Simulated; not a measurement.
Step 1 of the relaxation of N on the O site + N on the O site (second shell) + O vacancy in polar orthorhombic ZrO2, charge 0: positions (Å) and forces (eV/Å). Calculation: PBE, PAW (plane waves to 420 eV). 2×2×2 shifted k-points, no spin polarisation. The relaxation began from host sites, with small random moves.

```
95
Lattice="10.6476 0.0000 0.0000 0.0000 10.1959 0.0000 0.0000 0.0000 10.2564" Properties=species:S:1:pos:R:3:forces:R:3 pbc="T T T"
Zr     0.1256     1.3283     1.3682   -1.1563    4.5440    1.4136
Zr     2.4519     1.3918     3.8893    0.1712    1.1472   -0.2573
Zr     2.8658     3.7702     1.2951   -2.0875   -1.0096    1.0753
Zr     5.1609     3.7454     3.8848   -0.1345   -0.3186    0.2683
O      0.6664     0.3083     3.1443    0.7971   -0.4598   -0.5256
N      1.1488     2.7039     0.0686    2.2396   -2.4626   -0.5048
N      1.4658     2.7101     2.5621   -0.1028   -0.2862    0.6371
O      3.4204     4.7637     3.1012   -0.2089    1.0607    0.7121
O      3.8809     2.4113     0.0986    0.2597   -1.3991   -0.7466
O      4.1139     2.3855     2.6779    0.8798   -0.4022   -0.8683
O      4.6078     4.7707     0.5898    0.5885    0.5758   -0.4085
Zr     0.1696     1.3492     6.4555   -0.4633    0.7312   -0.2885
Zr     2.4822     1.4029     9.0535   -0.4384    2.7040   -2.0785
Zr     2.8197     3.7374     6.4529   -0.0263   -0.1590   -0.3517
Zr     5.1593     3.7479     9.0143    0.3992    0.0931   -0.0046
O      0.7259     0.3759     8.2364    0.3198   -1.2610    1.5435
O      1.2059     2.7200     5.1771    0.0258   -0.0053    0.3708
O      1.4197     2.7323     7.7027    1.0639   -0.1564    0.2783
O      1.9411     0.3319     5.7214   -0.0286   -0.4081    0.1872
O      3.3885     4.7598     8.2729   -0.1364    0.2855    0.2416
O      3.8688     2.3647     5.1863    0.0410    0.2023    0.3486
O      4.1182     2.3807     7.7509   -0.2875   -0.1968    0.4128
O      4.6077     4.7714     5.7175   -0.0493    0.0839    0.0342
Zr     0.1690     6.4593     1.3278   -0.5755   -1.4597    0.3005
Zr     2.5078     6.4509     3.8929   -0.1221   -0.9884    0.1710
Zr     2.7745     8.8344     1.2974    2.0391   -2.0517    1.8673
Zr     5.1523     8.8405     3.8908    0.2466    0.4564    0.2963
O      0.7218     5.4343     3.1560    0.2385    0.7820   -0.2075
O      1.2115     7.8198     0.0546    0.3530    1.5291    0.1182
O      1.4610     7.8157     2.6238    0.3424    0.5189   -0.5625
O      1.9023     5.4752     0.5924    0.3427    0.3071   -0.3264
O      3.4035     9.9175     3.1290   -0.5438   -0.8650   -1.2663
O      3.8693     7.4748     0.0488   -0.4680    0.3799    0.4686
O      4.1286     7.4671     2.6217   -0.8389    0.6241   -0.5188
O      4.5459     9.8451     0.5922   -1.1497    0.3273   -0.0002
Zr     0.1605     6.4576     6.4648   -0.2543   -0.7521   -0.3549
Zr     2.5076     6.4555     9.0214   -0.2708   -0.8532   -0.3628
Zr     2.8239     8.8352     6.4644   -0.1971    0.4538   -0.4870
Zr     5.1606     8.8363     9.0141    0.2555    0.0306   -0.4522
O      0.7129     5.4304     8.2788    0.5853    0.8096   -0.1286
O      1.2005     7.8260     5.1919    0.1882   -0.0046   -0.1290
O      1.4639     7.8234     7.7551   -0.1200    0.1622    0.2766
O      1.9409     5.4206     5.7113    0.0876    0.2110   -0.1160
O      3.3896     9.8687     8.2716   -0.3087    0.0968    0.8631
O      3.8687     7.4623     5.1846   -0.0153    0.0896   -0.0712
O      4.1172     7.4777     7.7521    0.0651   -0.0261    0.1138
O      4.5970     9.8581     5.7086    0.0067   -0.1567    0.0545
Zr     5.4833     1.3471     1.3265    0.1874    0.9145    0.8785
Zr     7.8191     1.3605     3.8876    0.1532    0.2781    0.3758
Zr     8.1526     3.7446     1.3374    0.3710   -0.1237   -0.1999
Zr    10.5305     3.7237     3.8600    0.0980   -0.4950   -0.2128
O      6.0449     0.3378     3.1549   -0.1130   -0.2440   -0.2398
O      6.5225     2.7182     0.0526   -0.0717   -0.1017    0.0021
O      6.7844     2.7218     2.6117   -0.2699   -0.0713   -0.0823
O      7.2619     0.3245     0.5791   -0.1567   -0.1618    0.1188
O      8.7017     4.7632     3.1420   -0.0908    0.2885   -0.0635
O      9.2420     2.3875     0.0793   -1.5474   -0.6082   -0.1081
O      9.4030     2.3747     2.6631    0.0562   -0.4895   -0.7113
O      9.9375     4.7089     0.5717   -0.0546    1.5823    0.8193
Zr     5.4789     1.3504     6.4573    0.1386    0.2647   -0.4409
Zr     7.8182     1.3477     9.0187    0.6587    0.9140    0.0383
Zr     8.1471     3.7495     6.4637    0.6761   -0.3065   -0.1205
Zr    10.5248     3.7672     9.0593   -0.4390   -1.3167   -0.2244
O      6.0531     0.3345     8.2802   -0.2216   -0.3336    0.1907
O      6.5274     2.7168     5.1865   -0.0869   -0.0078   -0.0447
O      6.7859     2.7175     7.7453   -0.2675   -0.0207    0.1443
O      7.2551     0.3316     5.7134    0.0430   -0.2305    0.1487
O      8.6992     4.7648     8.2729   -0.3680    0.5103    0.1329
O      9.1866     2.3682     5.1762   -0.0185   -0.0570    0.1538
O      9.4486     2.3804     7.7474   -0.2000   -0.2106    0.0885
O      9.9325     4.7620     5.7081    0.0891    0.3969    0.2631
Zr     5.4869     6.4593     1.3356    0.4200   -0.6230   -0.0254
Zr     7.8170     6.4483     3.8987    0.3054   -0.3999    0.0808
Zr     8.1478     8.8327     1.3327   -0.1798   -0.0448    0.4452
Zr    10.4848     8.8355     3.8864   -0.5062   -0.4276    0.7611
O      6.0423     5.4368     3.1527    0.1041    0.3191   -0.2052
O      6.5223     7.8303     0.0588   -0.1479    0.1695   -0.0252
O      6.7819     7.8322     2.6214   -0.0514    0.0452   -0.1266
O      7.2627     5.4380     0.5869   -0.0683    0.1682   -0.0483
O      8.7111     9.8564     3.1499   -0.0996   -0.1232   -0.1787
O      9.1854     7.4782     0.0524    0.3376    0.2689    0.0518
O      9.4447     7.4622     2.6161    0.0174    0.1680   -0.0697
O      9.9376     9.9103     0.6210    0.5028   -1.8309   -1.1678
Zr     5.4874     6.4599     6.4631    0.1134   -0.4061   -0.3421
Zr     7.8199     6.4613     9.0226    0.2079   -0.7957   -0.1663
Zr     8.1417     8.8364     6.4611    0.2183    0.2466   -0.4313
Zr    10.4877     8.8495     9.0214   -0.7579    0.0475   -0.9634
O      6.0450     5.4352     8.2696   -0.0905   -0.0236    0.1053
O      6.5328     7.8300     5.1855   -0.1434    0.0138   -0.0472
O      6.7873     7.8165     7.7446   -0.1967    0.1698    0.1412
O      7.2583     5.4234     5.7092   -0.1412    0.2999   -0.0646
O      8.7150     9.8652     8.2720    0.2145   -0.2065    0.2686
O      9.1905     7.4689     5.1925   -0.1216    0.0255   -0.0473
O      9.4422     7.4646     7.7543    0.1312    0.3094    0.2133
O      9.9341     9.8607     5.7139   -0.1867   -0.2635   -0.1007
```

The cell's energy here lies 3.30 eV above the relaxed end, reached after 7 steps.
